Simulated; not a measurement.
**A computed series for hypothetical zinc blende CrO: response to strain**

The reference is CrO in the zinc blende structure (space group F-43m, No. 216; a = 4.5111 Å; ferromagnetic; a hypothetical phase, not in the database extracts checked; relaxed with 0.1 eV smearing).

Strains are applied to the cell and any free atomic positions relax.

Calculations: PBE, scalar-relativistic without spin-orbit coupling.

```json
[
 {"isotropic strain (%)": "-4.41", "pressure (GPa)": "19.8"},
 {"isotropic strain (%)": "-2.45", "pressure (GPa)": "?"},
 {"isotropic strain (%)": "-0.97", "pressure (GPa)": "2.7"},
 {"isotropic strain (%)": "0", "pressure (GPa)": "0.0"},
 {"isotropic strain (%)": "1.67", "pressure (GPa)": "-5.0"}
]
```

Question: Fit P = P₀ − Bδ + Cδ² with δ = (1 + ε)³ − 1 to the rows shown and predict the withheld row.

Answer: Least squares on the printed values gives P₀ = -0.4 GPa, B = 108 GPa, C = 403 GPa (largest residual 0.4 GPa); this predicts 9.4 GPa, and the run gives 5.6 GPa, 3.8 lower. The miss is far larger than the fit's residuals: the pressure rises slowly down to -2.45% and steeply beyond, so the cells don't lie on one smooth equation of state. A change of magnetic state under compression, such as a loss of moment, is the likely reason, and B and C then mix two states and aren't properties of the ferromagnet.

No phonon test of stability was made. No Hubbard U is applied and the magnetic state is the run's own (ferromagnetic at zero strain; the strained cells start from ferromagnetic moments but may not keep them); small cells can't hold the antiferromagnetic order that many such compounds have, so gaps and moments can be off.
